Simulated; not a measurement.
Electronic density of states of amorphous Hf32O64, density 8.52 g/cm³, on a 2×2×2 Γ-centred mesh with a Gaussian width of 0.1 eV; energies count from the Fermi level, whose place inside the gap is arbitrary. Cell and mesh are small, so fine structure isn't converged. Level of theory: PBE, scalar-relativistic without spin-orbit coupling (plane waves to 420 eV, PAW). Sampling: a 2×2×2 Γ-centred mesh; Fermi-Dirac width 0.02 eV; no spin polarisation. At PBE the levels at the filled edge of the gap are localised (band-tail or defect states).

Preparation: random packing, a CHGNet melt and quench, and a DFT relaxation. O atoms were pushed apart under 1.9 Å during the dynamics, to hinder bonds among them. The hot cell started wider than the set density and was brought back towards it in steps. It is the lowest in DFT energy of 4 quenches. It is a model cell: composition and starting density were chosen by hand, and all elements were melted together. No dispersion term was used. Its density started from a set value of 8.50 and ended at 8.52 g/cm³. The quench (nominally 240 K/ps over its main leg) was far faster than any real one, so the model tends to hold more defects than a real film. One small periodic cell is one sample of the glass; other quenches scatter about these values. Volume and shape were free in the relaxation.

```csv
E - EF (eV),states/(eV atom)
-12.00,3.57
-11.90,2.01
-11.80,0.82
-11.70,0.17
-11.60,0.01
-11.50,0.00
-11.40,0.00
-11.30,0.00
-11.20,0.00
-11.10,0.00
-11.00,0.00
-10.90,0.00
-10.80,0.00
-10.70,0.00
-10.60,0.00
-10.50,0.00
-10.40,0.00
-10.30,0.00
-10.20,0.00
-10.10,0.00
-10.00,0.00
-9.90,0.00
-9.80,0.00
-9.70,0.00
-9.60,0.00
-9.50,0.00
-9.40,0.00
-9.30,0.00
-9.20,0.00
-9.10,0.00
-9.00,0.00
-8.90,0.00
-8.80,0.00
-8.70,0.00
-8.60,0.00
-8.50,0.00
-8.40,0.00
-8.30,0.00
-8.20,0.00
-8.10,0.00
-8.00,0.00
-7.90,0.00
-7.80,0.00
-7.70,0.00
-7.60,0.00
-7.50,0.00
-7.40,0.00
-7.30,0.00
-7.20,0.00
-7.10,0.01
-7.00,0.11
-6.90,0.31
-6.80,0.43
-6.70,0.51
-6.60,0.57
-6.50,0.63
-6.40,0.61
-6.30,0.66
-6.20,0.74
-6.10,0.75
-6.00,0.82
-5.90,0.87
-5.80,0.87
-5.70,0.88
-5.60,0.92
-5.50,0.91
-5.40,0.89
-5.30,0.90
-5.20,0.83
-5.10,0.81
-5.00,0.81
-4.90,0.84
-4.80,0.84
-4.70,0.81
-4.60,0.84
-4.50,0.86
-4.40,0.89
-4.30,0.87
-4.20,0.87
-4.10,0.85
-4.00,0.86
-3.90,0.88
-3.80,0.86
-3.70,0.90
-3.60,0.97
-3.50,1.02
-3.40,1.01
-3.30,0.98
-3.20,0.94
-3.10,0.97
-3.00,0.98
-2.90,1.00
-2.80,0.98
-2.70,0.92
-2.60,0.83
-2.50,0.83
-2.40,0.79
-2.30,0.61
-2.20,0.49
-2.10,0.39
-2.00,0.23
-1.90,0.05
-1.80,0.00
-1.70,0.00
-1.60,0.00
-1.50,0.00
-1.40,0.00
-1.30,0.00
-1.20,0.00
-1.10,0.00
-1.00,0.00
-0.90,0.00
-0.80,0.00
-0.70,0.00
-0.60,0.00
-0.50,0.00
-0.40,0.00
-0.30,0.00
-0.20,0.00
-0.10,0.00
0.00,0.00
0.10,0.00
0.20,0.00
0.30,0.00
0.40,0.00
0.50,0.00
0.60,0.00
0.70,0.00
0.80,0.00
0.90,0.00
1.00,0.00
1.10,0.00
1.20,0.00
1.30,0.00
1.40,0.00
1.50,0.00
1.60,0.00
1.70,0.00
1.80,0.00
1.90,0.04
2.00,0.16
2.10,0.25
2.20,0.30
2.30,0.36
2.40,0.35
2.50,0.38
2.60,0.45
2.70,0.49
2.80,0.53
2.90,0.62
3.00,0.70
3.10,0.70
3.20,0.69
3.30,0.73
3.40,0.72
3.50,0.73
3.60,0.77
3.70,0.76
3.80,0.76
3.90,0.83
4.00,0.80
4.10,0.82
4.20,0.81
4.30,0.76
4.40,0.70
4.50,0.66
4.60,0.67
4.70,0.70
```

The level gap on this mesh is 3.97 eV; the broadening fills part of it in the curve.
